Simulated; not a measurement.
A stack in vacuum: 3 layers of PtTe2, started at antiparallel, shifted by (2/3,1/3) (PtTe2 octahedral (1T); facing atoms over hollows or bridges).

Computed with PBE+D3(BJ) (plane waves to 420 eV, PAW). No spin–orbit coupling; with elements this heavy it can move edges by tenths of an eV. Its k-point mesh 12×12×1, Fermi–Dirac width 0.05 eV. A dipole correction is on.

Problem. Predict its spacing.

Solution. 
```
Property                                                                Value
-----------------------------------------------------------  ----------------
gap between facing atomic planes                                 2.71, 2.70 Å
step of the vacuum level across the stack (top less bottom)          +0.03 eV
work functions of the lower and upper faces                  4.26 and 4.30 eV
```
